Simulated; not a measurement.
## Step by step: formation energy of MgO (distorted rock salt, I4/mmm) from the elements

Consider the formation energy of MgO (distorted rock salt, I4/mmm) from the elements. Reaction: Mg (hcp) + 1/2 O2 (gas) → MgO (distorted rock salt). A negative value means that the right-hand side lies lower. The value is per atom of the solid.

MgO (distorted rock salt, I4/mmm), 4 atoms in the cell, strained: lattice held at the given values. Conventional cell: a = 2.968 Å, b = 2.968 Å, c = 4.221 Å, α = 90.00°, β = 90.00°, γ = 90.00°.

Method: PAW, neutral cells at 0 K with nuclei at rest, on structures from PBE. The program runs with its PAW set soft_1. A dispersion term (D3(BJ), or D4 for r2SCAN) was computed beside these levels and is taken off wherever the name lacks it. Space groups of crystals are read within 0.01 Å.

Total energies of the cells in eV, at zero smearing width. They compare only within one column; the weights balance every element.

| cell | atoms | weight | PBE |
|---|---|---|---|
| MgO (distorted rock salt) | 4 | +1 | -4988.25688 |
| Mg (hcp) | 2 | −1 | -3847.60560 |
| O2 (gas) | 2 | −1 | -1129.95062 |

PBE: (-4988.25688) − (-3847.60560) − (-1129.95062) = -10.701 eV; dividing by 4 atoms gives -2.68 eV/atom.

What follows from the PBE value: A formula unit of MgO has 2 atoms, so it forms with -2.6752 × 2 = -5.350 eV, or -516.2 kJ/mol at 96.485 kJ/mol per eV.
